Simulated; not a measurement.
The slab is wurtzite AlN(10-10), 3x2 cell, 3 double layers, lowest double layer fixed; cell 9.3 x 10.0 Å; about 6 Å thick over the host's atoms, 24 atoms held. The numbers are results of PBE-D3(BJ) (plane waves to 420 eV, PAW), not measurements. k mesh 1 x 1 x 1. The slab states were run without spin polarisation. Slab thickness, cell and mesh are as stated and are not converged limits. The forward barrier is the saddle point's height over the relaxed start, the backward barrier its height over the relaxed end (climbing-image NEB, finished by a saddle search where needed); no vibrational corrections are included. The saddle order is not shown. The ends were relaxed from one prepared geometry each.

Structure at the top of the path for: C2H4 binds by two atoms to two surface sites (to an N site 3.2 Å from the first). At the start C2H4 already rests on the surface, with one C 2.47 Å from an Al atom, so the forward barrier is counted from this adsorbed state and not from free C2H4.

```xyz
78
Lattice="9.3282 0.0000 0.0000 0.0000 9.9572 0.0000 0.0000 0.0000 23.0000" Properties=species:S:1:pos:R:3 pbc="T T T"
N      0.0123     1.8593     7.2384
Al     0.0051     0.1046     6.9777
Al     1.5464     2.4577     6.4288
N      1.5753     4.3450     6.3705
Al     1.5578    -0.0262     4.4936
N      1.5624     1.8707     4.5646
Al     0.0042     2.4733     3.7263
N      0.0123     4.3661     3.6734
Al     0.0048    -0.0512     1.7770
N      0.0047     1.8470     1.8704
Al     1.5595     2.5951     1.2372
N      1.5595     4.3493     1.0000
N      0.0073     6.8420     7.2176
Al     0.0134     5.0862     6.9734
Al     1.5705     7.4050     6.4405
N      1.5556     9.3179     6.3497
Al     1.5760     4.9579     4.5294
N      1.5577     6.8544     4.5556
Al     0.0046     7.4413     3.7233
N      0.0027     9.3405     3.6632
Al     0.0048     4.9274     1.7770
N      0.0047     6.8256     1.8704
Al     1.5595     7.5738     1.2372
N      1.5595     9.3279     1.0000
N      3.1142     1.8513     7.2190
Al     3.1142     0.0753     6.9686
Al     4.6820     2.4577     6.4287
N      4.6531     4.3449     6.3705
Al     4.6705    -0.0262     4.4936
N      4.6660     1.8707     4.5646
Al     3.1142     2.4738     3.7199
N      3.1142     4.3620     3.6615
Al     3.1142    -0.0512     1.7770
N      3.1141     1.8470     1.8704
Al     4.6689     2.5951     1.2372
N      4.6689     4.3493     1.0000
N      3.1142     6.8534     7.2068
Al     3.1142     5.0485     7.2086
Al     4.6578     7.4050     6.4405
N      4.6728     9.3178     6.3496
Al     4.6523     4.9580     4.5294
N      4.6707     6.8544     4.5556
Al     3.1142     7.4415     3.7249
N      3.1142     9.3405     3.6637
Al     3.1142     4.9274     1.7770
N      3.1141     6.8256     1.8704
Al     4.6689     7.5738     1.2372
N      4.6689     9.3279     1.0000
N      6.2161     1.8593     7.2384
Al     6.2233     0.1046     6.9776
Al     7.7783     2.4424     6.4654
N      7.7783     4.3363     6.3652
Al     7.7783    -0.0219     4.4984
N      7.7783     1.8744     4.5727
Al     6.2242     2.4733     3.7263
N      6.2161     4.3661     3.6733
Al     6.2236    -0.0512     1.7770
N      6.2235     1.8470     1.8704
Al     7.7783     2.5951     1.2372
N      7.7783     4.3493     1.0000
N      6.2211     6.8420     7.2176
Al     6.2149     5.0862     6.9733
Al     7.7783     7.4167     6.4502
N      7.7783     9.3184     6.3576
Al     7.7783     4.9552     4.5019
N      7.7783     6.8521     4.5629
Al     6.2237     7.4413     3.7233
N      6.2257     9.3405     3.6632
Al     6.2236     4.9274     1.7770
N      6.2235     6.8256     1.8704
Al     7.7783     7.5738     1.2372
N      7.7783     9.3279     1.0000
C      3.1146     4.3540     9.2615
C      3.1152     2.9703     9.2802
H      2.1911     4.8863     9.5100
H      4.0381     4.8870     9.5086
H      2.1913     2.4125     9.4116
H      4.0400     2.4132     9.4091
```

```json
{
  "forward_barrier": "0.10 eV",
  "backward_barrier": "0.82 eV",
  "path_length": "4.08 Å",
  "band_iterations": "9",
  "movable_images": "5",
  "Barrier without the D3 term at these geometries": "0.13 eV",
  "Highest plain CHGNet energy over the start along the first path, which was laid between the DFT ends": "0.05 eV",
  "cost_of_this_run": "about 13 core-minutes (a rough figure)"
}
```
